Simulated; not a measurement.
Given:

```
ZrS2
1.0
    3.68551     0.00000     0.00000
   -1.84275     3.19174     0.00000
    0.00000     0.00000    18.94732
Zr S
1 2
Direct
  0.00000   0.00000   0.50000
  0.33333   0.66667   0.57643
  0.66667   0.33333   0.42357
```

Computed with HSE06, rigid bands (plane waves, PAW, scalar-relativistic). How the cell was made: cell and atoms relaxed with PBE.

Question: Predict the hole conductivity mass (n e² τ/σ) at 300 K, by direction if it differs.

Answer: 0.34 mₑ.

Question: What conductivity effective mass do dilute electrons have at 300 K?

Answer: 0.51 mₑ.

Question: And the band gap?

Answer: 2.02 eV at this level.

Rigid bands, one relaxation time for all states, no polarons. Spin-orbit coupling is left out; where it splits the top of the valence band it changes the hole mass and lowers the gap. Geometry: cell and atoms relaxed with PBE.

Model free-standing layer, not matched to a measured one here: monolayer ZrS2.
